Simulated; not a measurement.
System: BeF2 (P3₁21, No. 152). Method: PBEsol (PAW).

Numerical settings: plane-wave cutoff 500 eV, 12×12×8 k mesh (along the axes of the cell as run), gaussian smearing 0.02 eV, scalar-relativistic PAW data made under PBE.

Computed at the level's own relaxed cell.

### Question
Give the computed volume per atom, equilibrium lattice constant a, c axis length and band gap.

### Answer

volume per atom: 11.32 Å³/atom
equilibrium lattice constant a: 4.755 Å
c axis length: 5.203 Å
band gap: 8.38 eV (on the SCF k mesh)

Computed values are for the static lattice.

The result took about 7 core-minutes (a rough figure).
